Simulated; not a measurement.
Start from GaN in the rock salt structure (space group Fm-3m, No. 225; a = 4.219 Å).

The other end (x = 1) is GaB in the rock salt structure (space group Fm-3m, No. 225; a hypothetical phase, not in the database extracts checked): 11.68 Å³/atom, gap zero; this end may not be an ambient phase.

Level of theory: PBEsol (PAW, no spin-orbit coupling).

Now apply this change: a fraction x = 0.333 of the N sites is given to B, ordered in a cell of 6 atoms (starting symmetry P-3m1) and fully relaxed.

Tabulated Pauling electronegativity and covalent radius: N 3.04, 0.71 Å; B 2.04, 0.84 Å.

Starting cell:

```yaml
crystal:
  lattice:
    - [-2.16550, 0.00000, -2.16550]
    - [2.16550, -2.16550, 0.00000]
    - [-4.33100, -4.33100, 4.33100]
  atoms:
    - { symbol: Ga, position: [0.00000, 0.00000, 0.00000] }
    - { symbol: Ga, position: [0.33333, 0.66667, 0.66667] }
    - { symbol: Ga, position: [0.66667, 0.33333, 0.33333] }
    - { symbol: N, position: [0.66667, 0.33333, 0.83333] }
    - { symbol: N, position: [0.00000, 0.00000, 0.50000] }
    - { symbol: B, position: [0.33333, 0.66667, 0.16667] }
```

Question: How does this affect the mixing energy and mean first-shell distances?

Answer: The mixing energy amounts to +0.04 eV/atom (to 0.01 eV only: unlike meshes or grids) (against an end that may be hypothetical); the mean first-shell distances comes out as N–Ga 2.112 Å (end compound 2.110 Å), B–Ga 2.300 Å (end compound 2.269 Å).

Each cell is one ordered arrangement of few atoms, which overstates ordering effects compared with a random alloy. Stability against distortions was not tested. All final runs are without spin polarisation. This is not the structure that GaN has at room temperature and ambient pressure.
